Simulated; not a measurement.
```yaml
crystal:
  lattice:
    - [5.46996, -0.00012, 0.02542]
    - [8.20455, 13.67366, 0.24210]
    - [1.96227, 2.27477, 28.26871]
  atoms:
    - { symbol: Si, position: [0.95993, 0.03073, 0.05578] }
    - { symbol: Si, position: [0.16580, 0.19272, 0.06642] }
    - { symbol: Si, position: [0.20768, 0.44499, 0.04244] }
    - { symbol: Si, position: [0.50003, 0.59922, 0.07438] }
    - { symbol: Si, position: [0.75662, 0.80961, 0.07377] }
    - { symbol: B, position: [0.20393, 0.08962, 0.02739] }
    - { symbol: Si, position: [0.51884, 0.23586, 0.04220] }
    - { symbol: B, position: [0.53416, 0.50196, 0.03148] }
    - { symbol: Si, position: [0.59194, 0.72296, 0.03873] }
    - { symbol: Si, position: [0.05975, 0.86640, 0.04020] }
    - { symbol: Si, position: [0.44959, 0.99405, 0.16401] }
    - { symbol: Si, position: [0.65666, 0.19508, 0.16470] }
    - { symbol: Si, position: [0.85691, 0.39102, 0.16436] }
    - { symbol: Si, position: [0.03855, 0.58642, 0.16771] }
    - { symbol: Si, position: [0.24821, 0.79454, 0.16527] }
    - { symbol: Si, position: [0.58063, 0.10064, 0.11640] }
    - { symbol: Si, position: [0.76700, 0.30158, 0.11483] }
    - { symbol: Si, position: [0.94069, 0.50347, 0.11434] }
    - { symbol: Si, position: [0.13204, 0.69947, 0.12407] }
    - { symbol: Si, position: [0.32997, 0.91022, 0.11417] }
    - { symbol: Si, position: [0.93608, 0.97492, 0.26171] }
    - { symbol: Si, position: [0.14359, 0.17355, 0.26306] }
    - { symbol: Si, position: [0.34754, 0.37108, 0.26256] }
    - { symbol: Si, position: [0.53323, 0.57194, 0.26210] }
    - { symbol: Si, position: [0.73875, 0.77325, 0.26158] }
    - { symbol: Si, position: [0.04969, 0.08432, 0.21382] }
    - { symbol: Si, position: [0.25074, 0.28152, 0.21374] }
    - { symbol: Si, position: [0.44843, 0.47958, 0.21326] }
    - { symbol: Si, position: [0.63650, 0.68199, 0.21477] }
    - { symbol: Si, position: [0.84218, 0.88348, 0.21331] }
    - { symbol: Si, position: [0.42570, 0.95342, 0.35921] }
    - { symbol: Si, position: [0.63088, 0.15624, 0.36011] }
    - { symbol: Si, position: [0.84129, 0.35356, 0.36080] }
    - { symbol: Si, position: [0.02712, 0.55369, 0.35710] }
    - { symbol: Si, position: [0.23399, 0.75255, 0.35806] }
    - { symbol: Si, position: [0.53684, 0.06404, 0.31197] }
    - { symbol: Si, position: [0.74119, 0.26397, 0.31191] }
    - { symbol: Si, position: [0.93598, 0.46218, 0.30943] }
    - { symbol: Si, position: [0.13190, 0.66348, 0.31008] }
    - { symbol: Si, position: [0.33310, 0.86381, 0.30973] }
    - { symbol: Si, position: [0.89572, 0.93712, 0.45358] }
    - { symbol: Si, position: [0.14790, 0.12870, 0.45846] }
    - { symbol: Si, position: [0.36626, 0.33113, 0.45829] }
    - { symbol: Si, position: [0.51119, 0.53638, 0.45435] }
    - { symbol: Si, position: [0.72062, 0.73244, 0.45557] }
    - { symbol: Si, position: [0.02323, 0.04594, 0.40877] }
    - { symbol: Si, position: [0.23794, 0.24428, 0.41145] }
    - { symbol: Si, position: [0.41888, 0.44665, 0.40585] }
    - { symbol: Si, position: [0.63208, 0.64223, 0.40685] }
    - { symbol: Si, position: [0.82717, 0.84018, 0.40628] }
    - { symbol: B, position: [0.33719, 0.92959, 0.54319] }
    - { symbol: Si, position: [0.49534, 0.16213, 0.52692] }
    - { symbol: B, position: [0.05149, 0.27850, 0.53449] }
    - { symbol: Si, position: [0.99897, 0.53184, 0.51933] }
    - { symbol: Si, position: [0.00012, 0.78827, 0.52644] }
    - { symbol: Si, position: [0.52834, 0.00491, 0.51413] }
    - { symbol: Si, position: [0.78728, 0.24155, 0.50842] }
    - { symbol: Si, position: [0.77726, 0.42690, 0.51849] }
    - { symbol: Si, position: [0.30760, 0.60391, 0.52761] }
    - { symbol: Si, position: [0.32179, 0.84385, 0.49946] }
    - { symbol: Ru, position: [0.70115, 0.02085, 0.59176] }
    - { symbol: Ru, position: [0.70960, 0.18866, 0.59233] }
    - { symbol: Ru, position: [0.70436, 0.35349, 0.59359] }
    - { symbol: Ru, position: [0.71740, 0.51777, 0.58845] }
    - { symbol: Ru, position: [0.75525, 0.69689, 0.53795] }
    - { symbol: Ru, position: [0.70623, 0.85369, 0.59174] }
    - { symbol: Ru, position: [0.19695, 0.02728, 0.59383] }
    - { symbol: Ru, position: [0.20607, 0.19080, 0.59851] }
    - { symbol: Ru, position: [0.26824, 0.35780, 0.53972] }
    - { symbol: Ru, position: [0.20525, 0.51435, 0.59460] }
    - { symbol: Ru, position: [0.21832, 0.68353, 0.59753] }
    - { symbol: Ru, position: [0.20974, 0.84712, 0.59000] }
    - { symbol: Ru, position: [0.87281, 0.89116, 0.66757] }
    - { symbol: Ru, position: [0.87211, 0.05800, 0.66858] }
    - { symbol: Ru, position: [0.86417, 0.22599, 0.67072] }
    - { symbol: Ru, position: [0.88088, 0.39002, 0.66780] }
    - { symbol: Ru, position: [0.86816, 0.55951, 0.66808] }
    - { symbol: Ru, position: [0.86208, 0.72413, 0.66752] }
    - { symbol: Ru, position: [0.36491, 0.89195, 0.66920] }
    - { symbol: Ru, position: [0.37670, 0.05534, 0.67092] }
    - { symbol: Ru, position: [0.37488, 0.22523, 0.67135] }
    - { symbol: Ru, position: [0.36379, 0.38845, 0.66984] }
    - { symbol: Ru, position: [0.37461, 0.55617, 0.66959] }
    - { symbol: Ru, position: [0.38699, 0.72328, 0.66840] }
    - { symbol: Ru, position: [0.69855, 0.98735, 0.74645] }
    - { symbol: Ru, position: [0.69887, 0.15401, 0.74623] }
    - { symbol: Ru, position: [0.69783, 0.32108, 0.74577] }
    - { symbol: Ru, position: [0.69962, 0.48746, 0.74395] }
    - { symbol: Ru, position: [0.69870, 0.65449, 0.74499] }
    - { symbol: Ru, position: [0.69794, 0.82151, 0.74410] }
    - { symbol: Ru, position: [0.19557, 0.98738, 0.74658] }
    - { symbol: Ru, position: [0.19663, 0.15431, 0.74601] }
    - { symbol: Ru, position: [0.19663, 0.32067, 0.74573] }
    - { symbol: Ru, position: [0.19776, 0.48759, 0.74495] }
    - { symbol: Ru, position: [0.19739, 0.65501, 0.74409] }
    - { symbol: Ru, position: [0.19558, 0.82160, 0.74437] }
    - { symbol: Ru, position: [0.85807, 0.86048, 0.82281] }
    - { symbol: Ru, position: [0.85625, 0.02704, 0.82290] }
    - { symbol: Ru, position: [0.85737, 0.19379, 0.82370] }
    - { symbol: Ru, position: [0.85872, 0.35963, 0.82190] }
    - { symbol: Ru, position: [0.85750, 0.52763, 0.82119] }
    - { symbol: Ru, position: [0.86041, 0.69373, 0.82114] }
    - { symbol: Ru, position: [0.35918, 0.85955, 0.82332] }
    - { symbol: Ru, position: [0.36041, 0.02651, 0.82314] }
    - { symbol: Ru, position: [0.35922, 0.19314, 0.82374] }
    - { symbol: Ru, position: [0.36029, 0.35928, 0.82250] }
    - { symbol: Ru, position: [0.36089, 0.52732, 0.82113] }
    - { symbol: Ru, position: [0.35958, 0.69444, 0.82114] }
    - { symbol: Ru, position: [0.68062, 0.95605, 0.90169] }
    - { symbol: Ru, position: [0.67994, 0.12517, 0.90110] }
    - { symbol: Ru, position: [0.69099, 0.29160, 0.90140] }
    - { symbol: Ru, position: [0.69819, 0.45486, 0.89655] }
    - { symbol: Ru, position: [0.68384, 0.62246, 0.89869] }
    - { symbol: Ru, position: [0.69297, 0.78874, 0.89765] }
    - { symbol: Ru, position: [0.17769, 0.95949, 0.89854] }
    - { symbol: Ru, position: [0.18514, 0.12359, 0.90014] }
    - { symbol: Ru, position: [0.17069, 0.29166, 0.89874] }
    - { symbol: Ru, position: [0.18144, 0.45810, 0.89518] }
    - { symbol: Ru, position: [0.19055, 0.62485, 0.89640] }
    - { symbol: Ru, position: [0.17995, 0.78914, 0.89900] }
    - { symbol: Ru, position: [0.83501, 0.82665, 0.97980] }
    - { symbol: Ru, position: [0.84197, 0.99834, 0.97626] }
    - { symbol: Ru, position: [0.83520, 0.16456, 0.97847] }
    - { symbol: Ru, position: [0.72148, 0.33844, 0.03264] }
    - { symbol: Ru, position: [0.84460, 0.49109, 0.97749] }
    - { symbol: Ru, position: [0.85897, 0.65704, 0.97057] }
    - { symbol: Ru, position: [0.34459, 0.82969, 0.97054] }
    - { symbol: Ru, position: [0.34668, 0.99355, 0.97580] }
    - { symbol: Ru, position: [0.32971, 0.17112, 0.97804] }
    - { symbol: Ru, position: [0.31818, 0.33540, 0.97118] }
    - { symbol: Ru, position: [0.35995, 0.49622, 0.96909] }
    - { symbol: Ru, position: [0.35381, 0.65784, 0.97675] }
```

The first 60 atoms are the substrate (Si), the rest the film (Ru).

Calculation: PBE (plane waves to 420 eV, PAW). No spin–orbit coupling; the runs are not spin-polarised; PBE gaps are too small against experiment. Its k-point mesh 6×2×1, Fermi–Dirac width 0.05 eV.

**Question.** Describe the bonding at the interfaces and give the barriers.

**Answer.** A periodic stack without vacuum, hcp Ru (0 0 1) on silicon (0 0 1), B on 2 of 5 substrate sites at each interface (film strained to the substrate, faces as cut): substrate slab Si56B4, film Ru72, surface cells [[0, -1], [5, 1]] and [[2, 2], [0, 6]], film strained by -3.3 and +0.5 %, faces Si/Si and Ru/Ru as cut (like faces can put a slab off its formula).
- interface area = 74.8 Å²
- period = 28.22 Å
- gaps between the outermost planes at the two interfaces = -0.15 and -0.15 Å
- Ru–Si contacts across the interfaces within 1.22 times the sum of covalent radii = 52, mean 2.54 Å
- B–Ru contacts across the interfaces within 1.22 times the sum of covalent radii = 13, mean 2.19 Å
- hole barrier (PBE) = 0.23 eV
- electron barrier (PBE) = 0.37 eV
